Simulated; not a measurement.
Unnamed-code run on SiO2 (P4_2/mnm, 6 atoms in the cell): self-consistent single point.

Method of the run: LDA (PW92), PAW files made with PBE (plane waves; the unnamed code).

```yaml
crystal:
  lattice:
    - [4.16205, 0.00000, 0.00000]
    - [0.00000, 4.16205, 0.00000]
    - [0.00000, 0.00000, 2.64824]
  atoms:
    - { symbol: Si, position: [0.50000, 0.50000, 0.50000] }
    - { symbol: Si, position: [0.00000, 0.00000, 0.00000] }
    - { symbol: O, position: [0.69316, 0.69316, 0.00000] }
    - { symbol: O, position: [0.30684, 0.30684, 0.00000] }
    - { symbol: O, position: [0.80684, 0.19316, 0.50000] }
    - { symbol: O, position: [0.19316, 0.80684, 0.50000] }
```

Reference input (self-consistent single point, DFT, PBE, plane waves, PAW files): kpoints.mp_grid.grid = 4 4 6; hamiltonian.xc = pbe; hamiltonian.pseudopotentials = {kind: paw} (the program's default PAW files); scf.occupations.method = fixed. This run's input differs from it in these lines:

Unnamed-code input:
```diff
@@ -16,3 +16,3 @@
 hamiltonian:
-  xc: pbe
+  xc: lda
   pseudopotentials: { paw: { folder: ./paw }, kind: paw }
```

Output (repeated stretches shortened):

```
SCF iter   1: F=—  HF=-3447.561409 eV  |F-HF|=—  |Δ(HF+E_count)|=         —  Δρ=1.41e-1  dr2=7.20e0  ethr=3.10e-3  ⟨swp⟩=4.3  Hψ=2380  notcnv=0  defer=94
all-band conjugate gradients solve this SCF's bands
preconditioner: auto → none
SCF iter   2: F=—  HF=-3445.617121 eV  |F-HF|=—  |Δ(HF+E_count)|=    1.94e0  Δρ=6.34e-2  dr2=6.86e-1  ethr=3.10e-3  ⟨swp⟩=3.0  Hψ=1258  notcnv=0  defer=82
SCF iter   3: F=—  HF=-3445.443181 eV  |F-HF|=—  |Δ(HF+E_count)|=   1.74e-1  Δρ=2.21e-2  dr2=8.01e-2  ethr=2.14e-3  ⟨swp⟩=2.2  Hψ=924  notcnv=0  defer=94
SCF iter   4: F=—  HF=-3445.445230 eV  |F-HF|=—  |Δ(HF+E_count)|=   2.05e-3  Δρ=1.76e-3  dr2=5.00e-4  ethr=2.50e-4  ⟨swp⟩=2.0  Hψ=587  notcnv=0  defer=94
SCF iter   5: F=—  HF=-3445.445443 eV  |F-HF|=—  |Δ(HF+E_count)|=   2.13e-4  Δρ=2.38e-4  dr2=9.71e-6  ethr=1.56e-6  ⟨swp⟩=2.0  Hψ=865  notcnv=0  defer=95
SCF iter   6: F=—  HF=-3445.445447 eV  |F-HF|=—  |Δ(HF+E_count)|=   4.32e-6  Δρ=4.16e-5  dr2=3.54e-7  ethr=3.03e-8  ⟨swp⟩=2.0  Hψ=879  notcnv=0  defer=47
SCF iter   7: F=-3445.445447 eV  HF=-3445.445447 eV  |F-HF|=1.43e-8  |Δ(HF+E_count)|=   6.53e-8  Δρ=9.35e-6  dr2=2.00e-8  ethr=3.13e-10  ⟨swp⟩=10.8  Hψ=2760  notcnv=0
SCF 1 converged in 7 iterations: F = -3445.445447 eV  dr2 = 2.00e-8
Free energy (F): -3445.445447 eV
Internal energy: -3445.445447 eV  (E = F + TS)
E sigma→0 (E₀):  -3445.445447 eV
Fermi energy:    10.467983 eV
--- Forces (eV/Å), atoms counted from 1 ---
  atom   1  Si    -0.00000000     0.00000000     0.00000000
  atom   2  Si    -0.00000000    -0.00000000     0.00000000
  atom   3  O      0.15953383     0.15953383     0.00000000
  atom   4  O     -0.15953383    -0.15953383     0.00000000
  atom   5  O     -0.15953383     0.15953383     0.00000000
  atom   6  O      0.15953383    -0.15953383     0.00000000
--- Stress (GPa, compression-positive) ---
        0.745332       0.000000       0.000000
        0.000000       0.745332       0.000000
        0.000000       0.000000       3.242664
  P = ⅓ Tr σ = 1.5778 GPa (15.778 kbar)
  The stress holds the Pulay correction. Without it, at fixed plane waves, as pw.x and ABINIT print it: P = 0.7402 GPa
```

The run converged in 7 iterations. Against the reference run the pressure goes from 16.72 to 1.58 GPa, the largest force goes from 0.357 to 0.226 eV/Å and the gap on the mesh goes from 5.940 to 5.919 eV.

The starting cell comes from a database of computed structures (which also holds hypothetical and non-ambient phases and stackings), without a prior relaxation at this level. Its lattice was rescaled by a random factor within 2.5 % of one. The unnamed code's pressure includes its estimate of the finite-basis (Pulay) stress. Without the estimate this run gives 0.74 GPa.
